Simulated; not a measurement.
## Effect of biaxial strain +1.77 %, plane normal [001], relaxed out of plane on HgSe

The parent structure is HgSe in the zinc blende structure (space group F-43m, No. 216; a = 6.1332 Å). Axes: x, y, z lie along the cube axes.

The change: tensile biaxial strain of 1.77 % in the plane normal to [001], as in epitaxy on a mismatched substrate; the out-of-plane cell vector and the atoms relax.

Level of theory: PBEsol, PAW, cutoff 420 eV, spin-orbit coupling left out, earlier PAW set. k-mesh 9×9×9 (Γ-centred); smearing 0.05 eV (Fermi–Dirac).

* **Volume per atom**: 29.05 Å³ (base 28.84 Å³)
* **Space group**: I-4m2 (No. 119) (base F-43m (No. 216))
* **Shortest interatomic distance**: 2.663 Å (base 2.656 Å)
* **Energy relative to the base (free energy F)**: +2.1 meV/atom
* **Pressure (mean of the normal stresses, compression positive)**: -0.4 GPa (base 0.0 GPa)
* **Band gap**: zero (base zero)
* **Valley order (the lowest conduction-band minima on the path, energy above the VBM, named in the base's zone)**: Γ 0.04 eV; L along [1-1-1] 0.97 eV
* **Out-of-plane strain**: -2.74 % (rough)

Cost of the whole job for the changed cell (relaxation, final SCF and bands): very roughly 30 core-seconds.

Without a gap, meshes like the base's 9×9×9 leave anisotropic stresses uncertain by several tenths of a GPa, and small strain energies with them. With Hg present, leaving out spin-orbit coupling can change the band edges. Stability against distortions was not tested. The final runs are not spin-polarised. Gaps under 0.05 eV, about the width of the smearing, are given as zero. The zero or small gap of HgSe can change with the level of theory.
